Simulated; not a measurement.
## (Al,Ga)N: Al5Ga3N8

A 32-atom cell of (Al,Ga)N started in the zinc blende structure, site fractions Al 0.625, Ga 0.375, short-range order -0.02 in the first shell of the mixed sites (0 is random, a negative value favours unlike neighbours), space group P1 at the end.

The mixing enthalpy is taken against the end members in the zinc blende type (which need not be the stable form of AlN and GaN), relaxed in the same cell and mesh.

Values marked by level come from PBE (plane waves to 420 eV, PAW); HSE06 (plane waves to 420 eV, PAW). Geometries and values that name no level are of the first. Scalar-relativistic, without spin–orbit coupling; PBE gaps are too small against experiment. Its k-point mesh 3×3×3, Fermi–Dirac width 0.01 eV. HSE06 ran on meshes of its own (2×2×2); its edges and gaps are taken over the mesh and over extra points off it, mostly where PBE has its edges.

| Quantity | Value |
|---|---|
| volume per atom | 11.07 Å³ |
| Al–N bonds | 1.909 Å on average, from 1.893 to 1.920 (40) |
| Ga–N bonds | 1.967 Å on average, from 1.957 to 1.976 (24) |
| mixing enthalpy per site of the mixed sublattice | 4 meV |
| departure of the mean lattice parameter from Vegard's line | under 0.15 %, inside the noise of the relaxations |
| PBE gap over the mesh and listed points off it | 2.91 eV |
| HSE06 gap (2×2×2 mesh) | 4.21 eV |

```xyz
32
Lattice="-4.4560 4.4572 4.4571 4.4561 -4.4571 4.4570 4.4560 4.4570 -4.4570" Properties=species:S:1:pos:R:3 pbc="T T T"
Al     4.4562     2.2221    -2.2373
Al     4.4698    -0.0067    -0.0052
Ga     4.4578    -2.2213     2.2094
Al     2.2293     4.4641    -2.2228
Ga    -0.0118    -0.0207     0.0059
Ga     2.2424     2.2484     0.0051
Ga     2.2301     0.0060     2.2361
Al     4.4552     2.2221     2.2335
Ga     2.2140    -2.2341     4.4650
Al     0.0112     4.4774     0.0059
Al    -0.0018     2.2353     2.2507
Al     2.2128     4.4489     2.2206
Al    -0.0137     0.0061     4.4515
Al     2.2287     2.2367     4.4505
Ga    -2.2154     4.4513     2.2223
Al    -2.2284     2.2073     4.4516
N      1.0509    -1.1142     3.3420
N      5.5362     1.0782     1.1500
N      1.1112     3.4035    -1.1143
N     -1.1159     1.1139     3.3392
N      1.0820     1.1486     1.1384
N      3.3801     3.3789     1.1549
N      3.3707     1.1467     3.3782
N     -3.3346     3.2822     3.3418
N     -1.0466     3.3373     1.1046
N      1.1196     5.5749     1.1183
N      1.1199     3.3429     3.3431
N      3.3105    -3.3716     3.3085
N      1.1214     1.1091     5.5057
N      3.2996     3.3074    -3.3025
N      3.4013     1.1146    -1.1096
N      3.3297    -1.1094     1.0446
```
